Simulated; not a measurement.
One structure in several materials: (100) film, 6 layers, bare. Model cells with vacuum, each cut from its own PBE crystal and relaxed in the symmetry of the start; in-plane lattice held, smallest surface cell. Spin was allowed only where a name says so.

Candidates: Ca (fcc); Al (fcc); Cu (fcc); Rh (fcc). No spin-orbit coupling.

Order them by work function (lowest first) at the level the program with PBE.

Ca (fcc) (2.8 eV), Al (fcc) (4.3 eV), Cu (fcc) (4.5 eV), Rh (fcc) (5.1 eV)
